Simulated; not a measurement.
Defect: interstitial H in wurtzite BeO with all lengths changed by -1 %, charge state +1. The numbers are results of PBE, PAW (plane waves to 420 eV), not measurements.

Cell of 72 host sites held at the strained lattice (strain from the relaxed PBE one, atoms relaxed); a 2×2×2 k-point mesh shifted by half a step along c; Fermi-Dirac width 0.01 eV, spin-restricted; finite-size errors left in. Energies are static. The charge state is imposed; whether it is stable for some Fermi level was not computed. Sites that were not tried may lie lower.

Relaxed starting cell (atoms counted from 1):

```xyz
73
Lattice="8.0541 0.0000 0.0000 -4.0270 6.9750 0.0000 0.0000 0.0000 8.7209" Properties=species:S:1:pos:R:3 pbc="T T T"
Be     1.3443     0.7732     1.2998
Be     1.3403     0.7754     6.5604
Be     0.0035     3.1050     2.1812
Be    -0.0037     3.1220     6.5390
Be    -1.3373     5.4270     2.1804
Be    -1.3269     5.4139     6.5371
Be     4.0271     0.7685     2.1804
Be     4.0437     0.7660     6.5370
Be     2.6785     3.1049     2.1799
Be     2.6840     3.1215     6.5368
Be     1.3407     5.4252     2.1809
Be     1.3404     5.4254     6.5360
Be     6.7086     0.7683     2.1812
Be     6.6901     0.7661     6.5390
Be     5.3679     3.1001     2.1815
Be     5.3673     3.1004     6.5355
Be     4.0191     5.4267     2.1799
Be     4.0075     5.4138     6.5369
Be    -0.0669     1.5878     4.4328
Be    -0.1005     1.6073     8.6620
Be    -1.3476     3.8744     4.3539
Be    -1.3460     3.8738     8.7266
Be    -2.6870     6.1295     4.4263
Be    -2.6864     6.0837     8.6605
Be     2.7437     1.5861     4.4262
Be     2.7839     1.6085     8.6604
Be     1.3402     3.8786     4.3601
Be     1.3408     3.8871     8.7236
Be     0.0004     6.1990     4.3598
Be     0.0085     6.1944     8.7230
Be     5.3666     1.5537     4.3538
Be     5.3679     1.5526     8.7266
Be     4.0277     3.8738     4.3533
Be     4.0275     3.8739     8.7258
Be     2.6799     6.1990     4.3601
Be     2.6728     6.1942     8.7236
O      1.3367     0.7774     4.0205
O      1.3413     0.7749     8.2943
O     -0.0017     3.0898     3.8299
O     -0.0053     3.1189     8.1788
O     -1.3535     5.4318     3.8288
O     -1.3294     5.4123     8.1771
O      4.0148     0.7801     3.8288
O      4.0439     0.7690     8.1770
O      2.6817     3.0897     3.8284
O      2.6867     3.1193     8.1768
O      1.3403     5.4254     3.8232
O      1.3407     5.4252     8.1862
O      6.7190     0.7805     3.8298
O      6.6921     0.7690     8.1788
O      5.3672     3.1005     3.8238
O      5.3678     3.1001     8.1885
O      4.0338     5.4316     3.8284
O      4.0107     5.4125     8.1769
O     -0.0064     1.5530     1.6057
O     -0.0045     1.5519     6.0565
O     -1.3414     3.8758     1.6498
O     -1.3454     3.8751     5.9981
O     -2.6860     6.1901     1.6022
O     -2.6868     6.1991     6.0528
O      2.6921     1.5550     1.6021
O      2.6837     1.5511     6.0527
O      1.3409     3.8725     1.6469
O      1.3401     3.8767     6.0031
O     -0.0039     6.2015     1.6465
O     -0.0008     6.1997     6.0028
O      5.3685     1.5477     1.6498
O      5.3671     1.5515     5.9981
O      4.0236     3.8762     1.6491
O      4.0259     3.8749     5.9974
O      2.6855     6.2015     1.6469
O      2.6815     6.2000     6.0031
H      1.3146     0.7897     3.0545
```
Cell charge +1.

End state 1 differs by these moves (Å; atoms that move under 0.08 Å are left out):

```
atom  element     Δx     Δy     Δz
----  -------  -----  -----  -----
1          Be   0.00  -0.03   0.71
19         Be  -0.10  -0.01   0.01
20         Be   0.09  -0.05   0.04
24         Be   0.00   0.10   0.03
25         Be   0.09  -0.01   0.01
26         Be  -0.09  -0.05   0.04
37          O   0.01   0.11  -0.25
38          O   0.00   0.00  -0.11
73          H   0.01   1.08   0.51
```

Question: Give the forward and backward barriers to end state 1 at the level PBE, PAW.

Answer: forward 0.44 eV, backward 0.039 eV; at the saddle point atom 73 has neighbours Be at 1.78, Be at 1.79, Be at 1.90; O at 0.99, O at 1.90, O at 2.05, O at 2.12 Å. The saddle point's order was not checked.
